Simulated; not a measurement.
Worked example: relaxation of cell and atoms of Ti3Si (Fm-3m, 4 atoms in the cell).

Level of theory: PBEsol, PAW files made with PBE (plane waves).

```
CELL_PARAMETERS angstrom
      0.00000     3.21353     3.21353
      3.21353     0.00000     3.21353
      3.21353     3.21353     0.00000
ATOMIC_POSITIONS crystal
  Ti 0.75000 0.75000 0.75000
  Ti 0.25000 0.25000 0.25000
  Ti 0.00000 0.00000 0.00000
  Si 0.50000 0.50000 0.50000
```
Moments meant for the start (each program seeds them in its own way; μB, in the order of the atoms Ti Ti Ti Si): 0.0 0.0 1.0 0.0.

Reference input (self-consistent single point, DFT, PBEsol, plane waves, PAW files made with PBE): basis.ecutwfc = 420 eV; kpoints.mp_grid.grid = 7 7 7; hamiltonian.xc = pbesol; hamiltonian.pseudopotentials = {kind: paw} (the program's default PAW files); magnetization.spin_polarized = true; scf.occupations.method = fermi_dirac; scf.occupations.width = 0.05 eV. This run's input differs from it in these lines:

```diff
@@ -26,2 +26,4 @@
     width: 0.05
+relax:
+  cell: {}
 output:
```

The program printed (abridged):

```
   [... SCF lines of the steps left out ...]
relax step   1: F+E_penalty+E_count = -8044.44905824 eV  Δ(F+E_penalty+E_count) = +0.000e0 eV  max|allowed force component| = 1.850e-17 eV/Å  Δτ_max = 0.0000 Å  P = -11.633 GPa  Ω = 66.371 Å³  (12 SCF iters, dr2 threshold 1.00e-7 eV, accepted)
relax step   2: F+E_penalty+E_count = -8044.63627370 eV  Δ(F+E_penalty+E_count) = -1.872e-1 eV  max|allowed force component| = 1.018e-16 eV/Å  Δτ_max = 0.0000 Å  P = +7.663 GPa  Ω = 57.130 Å³  energy of the carried Pulay correction = +1.754e-3 eV  [...]
   [... lines left out ...]
relax step   5: F+E_penalty+E_count = -8044.70179948 eV  Δ(F+E_penalty+E_count) = -1.406e-5 eV  max|allowed force component| = 2.220e-16 eV/Å  Δτ_max = 0.0000 Å  P = -0.001 GPa  Ω = 60.008 Å³  energy of the carried Pulay correction = +1.180e-3 eV  [...]
relax step   6: F+E_penalty+E_count = -8044.70008630 eV  Δ(F+E_penalty+E_count) = +1.713e-3 eV  max|allowed force component| = 1.989e-16 eV/Å  Δτ_max = 0.0000 Å  P = +0.022 GPa  Ω = 60.008 Å³  stress off target by 2.22e-2 GPa  SCF on the basis [...]
basis re-selected at this cell: Δ(F+E_penalty+E_count) = +1.713e-3 eV, ΔP = +0.023 GPa vs the last step
the relaxation is at rest under the 48 symmetry operations that the run kept from its start: a minimum is not shown …
the relaxation's final electronic state is not compared with the one that a single-point calculation of its input finds at the relaxed geometry …
Magnetization: 1.3622 μB (20.6811 up, 19.3189 down)
   [... lines left out ...]
Absolute magnetization: 1.4062 μB (∫|ρ↑−ρ↓|, with the PAW one-centre terms)
Free energy (F): -8044.700086 eV
Fermi energy:    14.070594 eV
  cell:  # Å, volume = 60.0079 Å³
   [... lines left out ...]
    - [3.1073693805515976, -2.18643210300264e-34, 3.1073693805515976]
    - [3.1073693805515976, 3.1073693805515976, 3.3468234661382555e-34]
  atoms:
    - { symbol: Ti, position: [0.75, 0.75, 0.75] }
    - { symbol: Ti, position: [0.25, 0.25, 0.25] }
    - { symbol: Ti, position: [-1.3239641772941346e-33, 1.672240266134387e-33, 8.108753840777644e-34] }
    - { symbol: Si, position: [0.5, 0.5, 0.5] }
```

The run converged.  The full log also holds: “iter 8 did not close the SCF: its close was put off for a magnetic moment that had not settled (scf_convergence_deferred on its scf_iter line)”.

Summary of the result:
- Free energy E − TS (on the zero of these files): -8044.7001 eV
- Fermi level (on the code's own zero): 14.07 eV
- Pressure: 0.02 GPa
- Size of the cell's spin moment: 1.36 μB
- Final cell: a = b = c = 4.3945 Å, α = β = γ = 60.00°
- Final volume per atom: 15.00 Å³
- Relaxation steps: 6

The starting cell comes from a database of computed structures (which also holds hypothetical and non-ambient phases and stackings), without a prior relaxation at this level. Its lattice was rescaled by a random factor within 2.5 % of one. This cubic cell is hypothetical: the known phase of Ti3Si is tetragonal. Only one of the three Ti atoms was given a starting moment; all three end with parallel moments (0.18, 0.18 and 0.68 μB), and antiparallel orders were not tried. The relaxation keeps the symmetry of its start, so its end need not be a minimum. The program's pressure includes its estimate of the finite-basis (Pulay) stress.

Cost on one core of a shared machine: roughly 30 s.

Keys are those of the program.
